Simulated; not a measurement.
## AlSb with two functionals, electrons 5.0×10^21 cm⁻³

Consider AlSb in the zinc blende structure (space group F-43m, No. 216; a = 6.226 Å).

(Cell as relaxed with PBE.)

Levels (PAW, earlier PAW set): PBE (420 eV, scalar-relativistic without spin-orbit coupling); r2SCAN (500 eV, no spin-orbit coupling).

Each level relaxes its own structure.

```
base                      PBE    r2SCAN
-------------------  --------  --------
volume per atom      30.16 Å³  29.47 Å³
lattice parameter a   6.226 Å   6.177 Å
band gap              1.24 eV   1.50 eV
```

Perturbation: electrons 5.0×10^21 cm⁻³, on a uniform background at fixed cell.

```csv
quantity,PBE,r2SCAN
Fermi level relative to the doped band's edge (positive inside the band; to 0.05 eV),+0.55 eV,+0.60 eV
"valley order (the lowest conduction-band minima on the path, energy above the VBM, named in the base's zone)","a point along ⟨100⟩, about 0.9 Å⁻¹ from Γ 1.18 eV; L along ⟨111⟩ 1.20 eV; Γ 1.27 eV","a point along ⟨100⟩, about 0.9 Å⁻¹ from Γ 1.43 eV; L along ⟨111⟩ 1.66 eV; Γ 2.01 eV"
```

PBE's Fermi level from band edge lies 0.05 eV below r2SCAN's; both order the valleys alike. Neither level is exact; r2SCAN is the comparison here, not a measurement.

Charged cell with a jellium background: band edges are those of the host's band count, energies are not comparable with the neutral cell, and many-body gap narrowing is missing. With Sb present, leaving out spin-orbit coupling can change the band edges. Whether these cells are dynamically stable was not tested.
